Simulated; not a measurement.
A structure of (CdSe)4/(HgTe)5 zinc blende (111) superlattice on CdSe (CdSe held in this type, which need not be the stable form) off equilibrium:

```yaml
crystal:
  lattice:
    - [4.38128, 0.00000, 0.00000]
    - [-2.19064, 3.79430, 0.00000]
    - [0.00000, 0.00000, 34.39821]
  atoms:
    - { symbol: Cd, position: [0.00000, 0.00000, 0.00000] }
    - { symbol: Se, position: [0.00000, 0.00000, 0.07800] }
    - { symbol: Cd, position: [0.33333, 0.66667, 0.10399] }
    - { symbol: Se, position: [0.33333, 0.66667, 0.18199] }
    - { symbol: Cd, position: [0.66667, 0.33333, 0.20799] }
    - { symbol: Se, position: [0.66667, 0.33333, 0.28598] }
    - { symbol: Cd, position: [0.00000, 0.00000, 0.31198] }
    - { symbol: Se, position: [0.00000, 0.00000, 0.38998] }
    - { symbol: Hg, position: [0.33333, 0.66667, 0.41758] }
    - { symbol: Te, position: [0.33333, 0.66667, 0.50518] }
    - { symbol: Hg, position: [0.66667, 0.33333, 0.53438] }
    - { symbol: Te, position: [0.66667, 0.33333, 0.62199] }
    - { symbol: Hg, position: [0.00000, 0.00000, 0.65119] }
    - { symbol: Te, position: [0.00000, 0.00000, 0.73879] }
    - { symbol: Hg, position: [0.33333, 0.66667, 0.76799] }
    - { symbol: Te, position: [0.33333, 0.66667, 0.85560] }
    - { symbol: Hg, position: [0.66667, 0.33333, 0.88480] }
    - { symbol: Te, position: [0.66667, 0.33333, 0.97240] }
```

Calculation: PBE (plane waves to 420 eV, PAW). Spin–orbit coupling is left out. Its k-point mesh 9×9×1, Fermi–Dirac width 0.01 eV.

**Question.** What forces act on the atoms (eV/Å, in the order given), and what is the pressure?

**Answer.** 
```json
[
 {"atom": "Cd1", "Fx": "0.000", "Fy": "0.000", "Fz": "0.546"},
 {"atom": "Se2", "Fx": "0.000", "Fy": "0.000", "Fz": "0.181"},
 {"atom": "Cd3", "Fx": "0.000", "Fy": "0.000", "Fz": "-0.111"},
 {"atom": "Se4", "Fx": "0.000", "Fy": "0.000", "Fz": "0.132"},
 {"atom": "Cd5", "Fx": "0.000", "Fy": "0.000", "Fz": "-0.136"},
 {"atom": "Se6", "Fx": "0.000", "Fy": "0.000", "Fz": "0.147"},
 {"atom": "Cd7", "Fx": "0.000", "Fy": "0.000", "Fz": "-0.157"},
 {"atom": "Se8", "Fx": "0.000", "Fy": "0.000", "Fz": "0.269"},
 {"atom": "Hg9", "Fx": "0.000", "Fy": "0.000", "Fz": "0.151"},
 {"atom": "Te10", "Fx": "0.000", "Fy": "0.000", "Fz": "-0.782"},
 {"atom": "Hg11", "Fx": "0.000", "Fy": "0.000", "Fz": "0.737"},
 {"atom": "Te12", "Fx": "0.000", "Fy": "0.000", "Fz": "-0.746"},
 {"atom": "Hg13", "Fx": "0.000", "Fy": "0.000", "Fz": "0.744"},
 {"atom": "Te14", "Fx": "0.000", "Fy": "0.000", "Fz": "-0.753"},
 {"atom": "Hg15", "Fx": "0.000", "Fy": "0.000", "Fz": "0.771"},
 {"atom": "Te16", "Fx": "0.000", "Fy": "0.000", "Fz": "-0.796"},
 {"atom": "Hg17", "Fx": "0.000", "Fy": "0.000", "Fz": "0.837"},
 {"atom": "Te18", "Fx": "0.000", "Fy": "0.000", "Fz": "-1.034"}
]
```

Pressure: 3.17 GPa.
